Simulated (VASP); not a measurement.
## Au: energy against volume

Au (fcc, Fm-3m, 16.632 Å³/atom and stress up to 0.02 GPa in the relaxed cell, cube axes along x, y and z) under an equal strain ε along all three axes. LDA in VASP (plane waves, PAW), 480 eV, 18×18×18 Γ-centred mesh, Methfessel-Paxton smearing 0.10 eV.

Here V stands for volume and E for E less E0.

| volume (Å³/atom) | E less E0 (meV/atom) | pressure (GPa) |
|---|---|---|
| 15.180 | ? | ? |
| 15.654 | 40.39 | 13.95 |
| 15.895 | 22.29 | 9.99 |
| 16.138 | 9.78 | 6.36 |
| 16.384 | 2.47 | 3.05 |
| 16.632 | 0.00 | 0.02 |
| 16.883 | 2.01 | -2.74 |
| 17.136 | 8.22 | -5.26 |
| 17.392 | 18.36 | -7.57 |
| 17.650 | 32.14 | -9.67 |

Fit E of the 9 rows that show it with the third-order Birch-Murnaghan form, a cubic in V^(-2/3). With u = V^(-2/3) - 0.154, the rows have u = 0.005802, 0.004183, 0.002591, 0.001020, -0.000525, -0.002050, -0.003549, -0.005029, -0.006485. Least squares gives E = 0.306 + 1125.2·u + 965265·u² + 5401239·u³. Residuals (row less fit): 0.007, -0.008, -0.015, 0.006, 0.019, 0.001, -0.009, -0.013, 0.010; standard error 0.015 (degrees of freedom: 5). Its minimum lies at u = -0.000586, so V0 = (0.153414)^(-3/2) = 16.64. There d²E/du² = 1912000 and d³E/du³ = 3.241e7, so B0 = (4/9) × 16.64^(-7/3) × 1912000 × 0.160218 = 193 GPa (the last factor turns the table's units into GPa).

Question: Predict the withheld E at V = 15.180 from the fit, and compare with the calculation.

Answer: u = 0.009112, so E = 0.306 + 1125.2 × 0.009112 + 965265 × 0.009112² + 5401239 × 0.009112³ = 94.790 meV/atom. The calculation gives 94.88 meV/atom, 0.090 meV/atom above the prediction (0.1 % of the range of E in the table). The row lies outside the fitted rows, so this is an extrapolation. From the scatter of the fitted rows alone, a prediction at this place has a standard error of 0.071 meV/atom, so the miss is 1.3 times that.

In a metal these values are sensitive to mesh and smearing; energies are taken to zero smearing, stresses follow the free energy. Spin-orbit coupling is left out, which can shift these values for the heavy elements here. Other structures, which can take over under pressure, weren't tried. The same form fitted to the pressure column gives B0' = 5.7. Rows are the converged runs of the series near zero and its far end; series whose fitted rows scatter by over a few per cent of the range, as at a crossing or softening among them, aren't shown in this form.
